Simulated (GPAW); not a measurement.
## σxx against uniaxial strain in cubic perovskite SrTiO3 (space group 221): C11 (GPAW, PBE)

```
CELL_PARAMETERS angstrom
      3.88509     0.00000     0.00000
      0.00000     3.94426     0.00000
      0.00000     0.00000     3.94426
ATOMIC_POSITIONS crystal
  Sr 0.00000 0.00000 0.00000
  Ti 0.50000 0.50000 0.50000
  O  0.50000 0.00000 0.50000
  O  0.00000 0.50000 0.50000
  O  0.50000 0.50000 0.00000
```

Computed with PBE, GPAW PAW datasets PBE (gpaw-data 1.0.1) (plane waves; GPAW). Settings: mode = pw; ecut = 1040 eV; xc = PBE; kpts = 10 10 10; mesh shift (steps) = 0 0 0; occupations.name = fermi-dirac; occupations.width = 0.01 eV; nbands = -8; convergence.density = 1e-06 e/electron; convergence.energy = 1e-06 eV/electron; convergence.bands = -6; symmetry.symmorphic = false; symmetry.tolerance = 0.0005; maxiter = 120. The cell above is the first row's. The rows stretch one cube axis (x) by the strain ε and hold the other two. Stress is positive in tension. In all rows fractional positions and the k mesh are held.

```csv
ε (%),σxx (GPa)
-1.5,-5.07
-1.0,-3.28
-0.5,-1.59
0.0,0.02
0.5,1.55
1.0,2.99
1.5,4.36
2.0,?
```

Taking a parabola for σxx over the 7 complete rows: Least squares gives σxx = 0.021 + 3.1407·ε - 0.1671·ε². Residuals (row less fit): -0.004, 0.007, 0.001, -0.001, 0.000, -0.005, 0.004; standard error 0.005 (degrees of freedom: 4). The slope at ε = 0, 3.1407 GPa per cent, gives C11 ≈ 100 × 3.1407 = 314 GPa, for the static lattice.

Task: Predict the withheld σxx at ε = 2.0 from the fit, and compare with the calculation.

Result: σxx = 0.021 + 3.1407 × 2.0 - 0.1671 × 2.0² = 5.634 GPa. The calculation gives 5.65 GPa, 0.016 GPa above the prediction (0.1 % of the range of σxx in the table). The row lies outside the fitted rows, so this is an extrapolation. From the scatter of the fitted rows alone, a prediction at this place has a standard error of 0.009 GPa, so the miss is 1.7 times that.

Carrying the step between the two nearest rows on in a straight line would have given 5.73, off by 0.08; series whose last step already gives the withheld value aren't shown. The reference cell has the volume at which an earlier scan in this program and functional put its minimum by a fit. This is the room-temperature phase, which distorts on cooling and is held here by symmetry. The runs keep the symmetry of the cell, so they don't test it for distortions. The unstrained cell stands at a pressure of -0.02 GPa, and the constants belong to that pressure. By symmetry this strain leaves no force on the atoms; the largest in the rows is 0.000 eV/Å. Cutoffs and mesh are single choices, not tested for convergence of this quantity. Series with a scatter that would blur these digits, or in which a gap closes, are not shown. Strain series were run only where this level's volume lies within 10 % of a first guess from the measured size.
